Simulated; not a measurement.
HgTe, element substitutions

The parent structure is HgTe in the zinc blende structure (space group F-43m, No. 216; a = 6.510 Å).

Each row replaces one element on all its sites; cell and atoms are relaxed.

Level of theory: PBEsol/PAW, no SOC, earlier PAW set.

```
change   shortest interatomic distance     density
-------  -----------------------------  ----------
base                           2.819 Å  7.90 g/cm³
Te → S                         2.544 Å  7.62 g/cm³
Te → I                      (withheld)  (withheld)
Te → Mo                        2.559 Å  9.54 g/cm³
Te → Cr                        2.646 Å  7.35 g/cm³
```

Task: Complete the table.

Result: 
- Te → I, shortest interatomic distance: 3.071 Å
- Te → I, density: 6.10 g/cm³

The magnetic state is the one reached from the starting moments; the real material's order can differ, and small cells can't hold many antiferromagnetic ones. Stability against distortions was not tested. As relaxed here, HgI, HgMo and CrHg are hypothetical phases, not in the database extracts checked. Spin-polarised in the final run: CrHg; the other runs are not. An odd electron count without spin: HgI. HgMo has a high density of states at the Fermi level and may be magnetic at this level.
